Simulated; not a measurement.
Functionals compared on NH2 on the 1x1 (111) surface of fcc Al, one in a 2x2 cell, started at the site 'bridge Al-Al (span 2.9 Å)', in the program (plane waves, PAW). The structure was relaxed with PBE; the other rows are single points on it, each with its references at the same level. Cutoff 420 eV (500 eV for r2SCAN).

Model: 19-atom slab, 7.0 Å thick at the start under the adsorbate (thin: gaps and levels are the slab's own), 6x6x1 mesh, Fermi-Dirac 0.1 eV, dipole correction, 8 atoms held, the rest relaxed; no symmetry held; spin-polarised, no spin-orbit, no U, no dispersion correction. The starting moment vanished. At the end it is bonded to 2 Al. In PBE it is, or lies within 0.03 eV of, the lowest of the starts that converged. These notes are the PBE run's. r2SCAN: The program's check for a lower electronic state was not made. Adsorption energies are against NH3(g) − ½ H2(g). A negative adsorption energy means that the adsorbate is more stable on the surface than in its reference.

```json
[
 {"functional": "PBE", "adsorption energy (eV)": "-0.36", "work function of the top face (eV)": "2.72", "change of the work function (eV)": "-1.32", "magnetic moment of the cell (μB)": "0.00", "rough cost of the single point": "–"},
 {"functional": "RPBE", "adsorption energy (eV)": "-0.18", "work function of the top face (eV)": "2.64", "change of the work function (eV)": "-1.32", "magnetic moment of the cell (μB)": "0.00", "rough cost of the single point": "roughly 2.8 core-minutes"},
 {"functional": "r2SCAN", "adsorption energy (eV)": "-0.49", "work function of the top face (eV)": "2.66", "change of the work function (eV)": "-1.42", "magnetic moment of the cell (μB)": "0.00", "rough cost of the single point": "very roughly 7 core-minutes"}
]
```

The program is a first-principles code.
